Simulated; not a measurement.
Given:

```
CELL_PARAMETERS angstrom
     -0.16469     3.12412     3.12412
      3.12412    -0.16469     3.12412
      3.12412     3.12412    -0.16469
ATOMIC_POSITIONS crystal
  Te 0.00000 0.00000 0.00000
  Pb 0.50000 0.50000 0.50000
```

Method: PBEsol with spin-orbit coupling, rigid bands (plane waves, PAW). Condition of this run: uniaxial stress along [111] of 2 GPa (compression positive) (the target of the relaxation). How the cell was made: cell and atoms relaxed with PBEsol, then loaded as said.

Question: Is this a good metal at this level?

Answer: No. No gap is resolved, and few carriers conduct, as in a semimetal or a zero-gap semiconductor. N(E_F) = 0.133 states/eV a cell at 300 K and the Drude plasma energy along each Cartesian axis is 1.10 eV, several times under that of a simple or noble metal.
